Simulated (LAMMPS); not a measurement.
MD from the crystal across the composition of ZrO2 (fluorite) with a share x of Zr sites Gd and one O vacancy for every two Gd, so that the number of atoms per cell falls with x; all at 1500 K and zero pressure.

All values are model results, not measurements: classical MD, Buckingham potential of Lewis and Catlow, J. Phys. C 18, 1149 (1985), first set, used with rigid ions (no shells), PPPM sums, short-range terms cut at 10 Å, modified for these runs by an r^-4 repulsive force inside the short-range force's maximum (LAMMPS).

```
x                     volume                                                state                   enthalpy  T (K)
----  ----------------------  ---------------------------------------------------  -------------------------  -----
0.08  11.693 ± 0.001 Å³/atom  crystal in place, with slow hops of O within 100 ps  -35.8574 ± 0.0008 eV/atom   1500
0.16  12.031 ± 0.001 Å³/atom  crystal in place, with slow hops of O within 100 ps  -35.1423 ± 0.0005 eV/atom   1500
0.3   12.653 ± 0.001 Å³/atom  crystal in place, with slow hops of O within 100 ps  -33.8103 ± 0.0010 eV/atom   1500
```

Caution: the potential ionic pair potential lewis1985a is fitted to static crystal properties with a polarisable anion, which is rigid here.

Caution: the random arrangement on this lattice is imposed, and need not be a phase that exists in equilibrium.

States go by the mean squared displacement: a species diffuses where it passes 1.5 Å², still rises and gives D over 1e-6 cm²/s; a crystal has left its structure where atoms of the species that don't hop lie 0.35 Å off their sites on average or a cubic box changes its shape by 3 %, or the axial ratios of another lie 8 % off the starting cell's, which the potential's own relaxation can also do.

Enthalpies count from separated ions, so their change with x mostly follows the change in composition. Errors shown are sampling errors alone.
